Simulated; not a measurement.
By hand: formation energy of the neutral As_B + B_As in BAs (zinc blende, F-43m)

Subject: the formation energy of the neutral As_B + B_As in BAs (zinc blende, F-43m). Reaction: 108 BAs (zinc blende) → cell A.

A: a supercell of 216 sites of BAs (zinc blende, F-43m) with As on a B site (1 B at 2.07 Å and 3 As at 2.41 Å); B on an As site (3 B at 1.80 Å and 1 As at 2.07 Å); the closest two of these centres are 2.1 Å apart; spin state with PBE: run without spin.

The program with PAW potentials; structures come from PBE relaxations, nuclei static, no net charge. The program runs with its PAW set soft_1. Other levels take these structures. The lattices are those relaxed with PBE, so at other levels the solids can be strained, which adds to the spread. Larger cells are relaxed from a start prepared with the learned potential CHGNet till forces fall under 0.03 eV/Å, which some starts already meet. A dispersion term (D3(BJ), or D4 for r2SCAN) was computed beside these levels and is taken off wherever the name lacks it. Space groups of crystals are read within 0.01 Å. Mesh and cell size may move defect energies by 0.1 eV or more. Cell A has symmetry R3m within 0.02 Å and got no random move, so less symmetric positions, which may lie lower, weren't tried.

Total energies of the cells in eV, at zero smearing width. They compare only within one column; the weights balance every element.

```tsv
cell	atoms	weight	PBE	r2SCAN+D4
A: BAs:As_B + B_As	216	+1	-541303.28498	-542330.16434
BAs (zinc blende)	216	−1	-541305.31673	-542332.40041
```

PBE: (-541303.28498) − (-541305.31673) = 2.032 eV.

r2SCAN+D4: (-542330.16434) − (-542332.40041) = 2.236 eV.
